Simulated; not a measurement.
**Worked sum: formation energy of BP (Imm2) from the elements**

Subject: the formation energy of BP (Imm2) from the elements. Reaction: B (R-3m) + P (black phosphorus) → BP (Imm2). Negative: the products are lower in energy. The value is per atom of the solid.

BP (Imm2), 4 atoms in the cell, strained: lattice held at the given values; this is a structure built by hand that this text hasn't matched to a measured one. Conventional cell: a = 2.921 Å, b = 3.525 Å, c = 4.984 Å, α = β = γ = 90.00°.

The program with PAW potentials; structures come from PBE+D3(BJ) relaxations, nuclei static, no net charge. The program runs with its default PAW set. Other levels take these structures. The lattices are those relaxed with PBE+D3(BJ) or held as stated, so at other levels the solids can be strained, which adds to the spread. A dispersion term (D3(BJ), or D4 for r2SCAN) was computed beside these levels and is taken off wherever the name lacks it. The PAW files were made for PBE and serve at the other functionals too. Space groups of crystals are read within 0.01 Å.

Total energies of the cells in eV, at zero smearing width. They compare only within one column; the weights balance every element.

| cell | atoms | weight | PBE | PBEsol |
|---|---|---|---|---|
| BP (Imm2) | 4 | +6 | -1823.51668 | -1785.73674 |
| B (R-3m) | 12 | −1 | -1870.94383 | -1832.01293 |
| P (black phosphorus) | 4 | −3 | -3022.56607 | -2960.14376 |

PBE: 6 × (-1823.51668) − (-1870.94383) − 3 × (-3022.56607) = -2.458 eV; dividing by 24 atoms gives -0.10 eV/atom.

PBEsol: 6 × (-1785.73674) − (-1832.01293) − 3 × (-2960.14376) = -1.976 eV; dividing by 24 atoms gives -0.08 eV/atom.

What follows from the PBE value: A formula unit of BP has 2 atoms, so it forms with -0.1024 × 2 = -0.205 eV, or -19.8 kJ/mol at 96.485 kJ/mol per eV.
